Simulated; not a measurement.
The structure below was relaxed with PBE-D3(BJ), spin-orbit coupling left out, at P = 30 GPa.

```yaml
crystal:
  lattice:
    - [2.46243, 0.00000, 0.00000]
    - [-1.23121, 2.13253, 0.00000]
    - [0.00000, 0.00000, 5.05325]
  atoms:
    - { symbol: B, position: [0.33333, 0.66667, 0.25000] }
    - { symbol: B, position: [0.66667, 0.33333, 0.75000] }
    - { symbol: N, position: [0.33333, 0.66667, 0.75000] }
    - { symbol: N, position: [0.66667, 0.33333, 0.25000] }
```

Question: Find the space group and the Wyckoff positions.

Answer: Space group P6₃/mmc (No. 194); a = 2.462 Å, b = 2.462 Å, c = 5.053 Å, α = 90.00°, β = 90.00°, γ = 120.00°

```tsv
atom	site	symmetry	x	y	z
B	2c	-6m2	0.3333	0.6667	0.2500
N	2d	-6m2	0.6667	0.3333	0.2500
```

Question: Describe the coordination.

Answer: The crystal has 4 atoms in its conventional cell. Lattice parameters: a = b = 2.4624 Å, c = 5.0532 Å, α = β = 90.00°, γ = 120.00°. B sees 3 N at 1.422 Å (trigonal planar). N has 3 B at 1.422 Å (trigonal planar). (Neighbours: up to the widest gap in distance over summed covalent radii, below 1.35, at either atom.)

Each relaxation kept the symmetry of its starting cell; stability was not tested. The cell may lie outside the range where this phase exists.
